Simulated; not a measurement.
A periodic model of amorphous IGZO (In$_{9}$Ga$_{9}$Zn$_{9}$O$_{37}$): The frame is taken from the quench, at a set temperature of 300 K (mean kinetic temperature of the stretch 326 K), run with the CHGNet potential and a short-range wall. O atoms were pushed apart under 1.9 Å during the dynamics, to hinder bonds among them. The volume is set by the preparation, not predicted. It is a model cell: composition and starting density were chosen by hand, and all elements were melted together. Formal charges leave 2 holes over. Levels lie close to the Fermi energy in this frame, and no moments were tried. The stretch lasted under a few ps.

```
CELL_PARAMETERS angstrom
      9.31515     0.00000     0.00000
      0.00000     9.31515     0.00000
      0.00000     0.00000     9.31515
ATOMIC_POSITIONS crystal
  In 0.61379 0.00964 0.62733
  In 0.61097 0.65241 0.51272
  In 0.58414 0.11188 0.04852
  In 0.87116 0.41033 0.00580
  In 0.93771 0.03856 0.04163
  In 0.90217 0.15133 0.70126
  In 0.14548 0.88869 0.79745
  In 0.94191 0.81245 0.50314
  In 0.73223 0.69839 0.14074
  Ga 0.06330 0.47980 0.67569
  Ga 0.70784 0.40589 0.64002
  Ga 0.34440 0.45585 0.44142
  Ga 0.45837 0.84372 0.91401
  Ga 0.27218 0.14839 0.55364
  Ga 0.25369 0.24691 0.88285
  Ga 0.96986 0.50288 0.36113
  Ga 0.01701 0.15980 0.37051
  Ga 0.29264 0.82647 0.47230
  Zn 0.05842 0.69648 0.12252
  Zn 0.74562 0.99621 0.29703
  Zn 0.81522 0.73396 0.79394
  Zn 0.21285 0.99264 0.17370
  Zn 0.20742 0.35174 0.16401
  Zn 0.68093 0.33198 0.31623
  Zn 0.44146 0.78627 0.20872
  Zn 0.48908 0.47693 0.06742
  Zn 0.38271 0.52120 0.74298
  O  0.04634 0.49771 0.15280
  O  0.58495 0.53711 0.72958
  O  0.35298 0.44794 0.23552
  O  0.81304 0.01179 0.49468
  O  0.68749 0.21423 0.67352
  O  0.51882 0.68957 0.04037
  O  0.57068 0.42801 0.45853
  O  0.72295 0.80368 0.63231
  O  0.35235 0.31981 0.59198
  O  0.94565 0.69123 0.30212
  O  0.37556 0.64722 0.51405
  O  0.24728 0.80229 0.28124
  O  0.79125 0.20953 0.99153
  O  0.14396 0.19795 0.03997
  O  0.13750 0.49442 0.48628
  O  0.90080 0.38954 0.76469
  O  0.91231 0.31797 0.32477
  O  0.86279 0.63723 0.95568
  O  0.22007 0.15118 0.33113
  O  0.41263 0.99221 0.51987
  O  0.06542 0.21201 0.56522
  O  0.73898 0.92475 0.10287
  O  0.68807 0.45998 0.15367
  O  0.00561 0.68146 0.69250
  O  0.38895 0.96983 0.05698
  O  0.62350 0.77876 0.32120
  O  0.58195 0.97729 0.84950
  O  0.25202 0.09372 0.75393
  O  0.93073 0.97339 0.81097
  O  0.10004 0.86515 0.02770
  O  0.12909 0.92134 0.55305
  O  0.33333 0.76477 0.78635
  O  0.44229 0.29641 0.96808
  O  0.60576 0.14817 0.27433
  O  0.82283 0.53145 0.51329
  O  0.20647 0.44015 0.83044
  O  0.95642 0.99697 0.26137
```

Computed with PBE, scalar-relativistic without spin-orbit coupling (plane waves to 420 eV, PAW). Sampling: the zone centre alone; Fermi-Dirac width 0.02 eV; no spin polarisation. One k-point is coarse where levels lie close to the Fermi energy, as here: forces can move by some tenths of an eV/Å on a denser mesh.

Question: What static pressure (without the ions' kinetic part) does the frame have on this sampling and cutoff?

Answer: 2.30 GPa

Question: What forces act on the atoms?

Answer: 
```json
[
 {"atom": "In1", "Fx": "-1.06", "Fy": "-0.31", "Fz": "-0.15"},
 {"atom": "In2", "Fx": "-0.39", "Fy": "-0.11", "Fz": "-0.37"},
 {"atom": "In3", "Fx": "-1.07", "Fy": "0.63", "Fz": "-1.01"},
 {"atom": "In4", "Fx": "0.38", "Fy": "0.91", "Fz": "0.15"},
 {"atom": "In5", "Fx": "-0.38", "Fy": "-0.02", "Fz": "-1.23"},
 {"atom": "In6", "Fx": "0.00", "Fy": "1.68", "Fz": "-0.66"},
 {"atom": "In7", "Fx": "0.27", "Fy": "-0.69", "Fz": "-0.73"},
 {"atom": "In8", "Fx": "-0.55", "Fy": "-0.46", "Fz": "-0.16"},
 {"atom": "In9", "Fx": "0.59", "Fy": "-0.70", "Fz": "-0.25"},
 {"atom": "Ga10", "Fx": "-0.12", "Fy": "0.67", "Fz": "0.47"},
 {"atom": "Ga11", "Fx": "0.06", "Fy": "0.11", "Fz": "0.07"},
 {"atom": "Ga12", "Fx": "0.05", "Fy": "-0.05", "Fz": "-0.83"},
 {"atom": "Ga13", "Fx": "-0.74", "Fy": "-0.57", "Fz": "-0.09"},
 {"atom": "Ga14", "Fx": "-0.85", "Fy": "-1.62", "Fz": "-0.45"},
 {"atom": "Ga15", "Fx": "1.73", "Fy": "0.00", "Fz": "-0.43"},
 {"atom": "Ga16", "Fx": "0.59", "Fy": "-0.47", "Fz": "0.52"},
 {"atom": "Ga17", "Fx": "0.76", "Fy": "-0.26", "Fz": "0.80"},
 {"atom": "Ga18", "Fx": "-0.18", "Fy": "0.66", "Fz": "0.89"},
 {"atom": "Zn19", "Fx": "0.62", "Fy": "0.14", "Fz": "-0.15"},
 {"atom": "Zn20", "Fx": "-0.44", "Fy": "-0.25", "Fz": "0.85"},
 {"atom": "Zn21", "Fx": "0.27", "Fy": "-0.05", "Fz": "-0.23"},
 {"atom": "Zn22", "Fx": "0.53", "Fy": "0.31", "Fz": "0.38"},
 {"atom": "Zn23", "Fx": "-1.52", "Fy": "-1.42", "Fz": "-0.48"},
 {"atom": "Zn24", "Fx": "0.37", "Fy": "-0.32", "Fz": "0.02"},
 {"atom": "Zn25", "Fx": "-0.74", "Fy": "0.51", "Fz": "0.39"},
 {"atom": "Zn26", "Fx": "-0.01", "Fy": "-0.57", "Fz": "0.01"},
 {"atom": "Zn27", "Fx": "-0.24", "Fy": "0.31", "Fz": "0.40"},
 {"atom": "O28", "Fx": "-0.07", "Fy": "-1.31", "Fz": "-0.77"},
 {"atom": "O29", "Fx": "0.46", "Fy": "0.31", "Fz": "0.05"},
 {"atom": "O30", "Fx": "1.48", "Fy": "1.24", "Fz": "1.68"},
 {"atom": "O31", "Fx": "0.14", "Fy": "0.46", "Fz": "-0.08"},
 {"atom": "O32", "Fx": "0.19", "Fy": "0.02", "Fz": "-0.14"},
 {"atom": "O33", "Fx": "-0.09", "Fy": "-0.33", "Fz": "-0.45"},
 {"atom": "O34", "Fx": "-0.16", "Fy": "0.16", "Fz": "0.16"},
 {"atom": "O35", "Fx": "-0.14", "Fy": "-0.03", "Fz": "-0.06"},
 {"atom": "O36", "Fx": "0.74", "Fy": "1.52", "Fz": "-0.31"},
 {"atom": "O37", "Fx": "-1.26", "Fy": "1.26", "Fz": "0.75"},
 {"atom": "O38", "Fx": "0.77", "Fy": "0.05", "Fz": "0.23"},
 {"atom": "O39", "Fx": "0.62", "Fy": "0.17", "Fz": "-0.20"},
 {"atom": "O40", "Fx": "0.49", "Fy": "-1.02", "Fz": "0.04"},
 {"atom": "O41", "Fx": "-1.17", "Fy": "-0.42", "Fz": "0.26"},
 {"atom": "O42", "Fx": "-0.79", "Fy": "-0.03", "Fz": "-0.30"},
 {"atom": "O43", "Fx": "0.13", "Fy": "-0.46", "Fz": "-0.09"},
 {"atom": "O44", "Fx": "-1.33", "Fy": "-0.63", "Fz": "-0.50"},
 {"atom": "O45", "Fx": "-0.35", "Fy": "-0.04", "Fz": "1.91"},
 {"atom": "O46", "Fx": "-0.61", "Fy": "0.06", "Fz": "0.05"},
 {"atom": "O47", "Fx": "0.18", "Fy": "-0.37", "Fz": "-0.14"},
 {"atom": "O48", "Fx": "-0.29", "Fy": "-0.09", "Fz": "-0.39"},
 {"atom": "O49", "Fx": "-0.12", "Fy": "0.28", "Fz": "-0.63"},
 {"atom": "O50", "Fx": "0.50", "Fy": "1.14", "Fz": "-0.81"},
 {"atom": "O51", "Fx": "0.49", "Fy": "0.44", "Fz": "-0.04"},
 {"atom": "O52", "Fx": "0.80", "Fy": "-0.15", "Fz": "0.82"},
 {"atom": "O53", "Fx": "-0.42", "Fy": "0.08", "Fz": "0.63"},
 {"atom": "O54", "Fx": "0.81", "Fy": "0.41", "Fz": "-0.43"},
 {"atom": "O55", "Fx": "-0.08", "Fy": "0.40", "Fz": "1.12"},
 {"atom": "O56", "Fx": "0.27", "Fy": "-1.03", "Fz": "1.14"},
 {"atom": "O57", "Fx": "0.03", "Fy": "0.85", "Fz": "-0.50"},
 {"atom": "O58", "Fx": "0.73", "Fy": "-0.84", "Fz": "-0.03"},
 {"atom": "O59", "Fx": "-0.10", "Fy": "-0.51", "Fz": "0.08"},
 {"atom": "O60", "Fx": "-0.36", "Fy": "-0.22", "Fz": "-0.08"},
 {"atom": "O61", "Fx": "0.06", "Fy": "-0.45", "Fz": "-0.47"},
 {"atom": "O62", "Fx": "-0.30", "Fy": "-0.25", "Fz": "0.18"},
 {"atom": "O63", "Fx": "-0.30", "Fy": "0.25", "Fz": "-1.14"},
 {"atom": "O64", "Fx": "1.15", "Fy": "1.03", "Fz": "0.68"}
]
```
(forces in eV/Å)
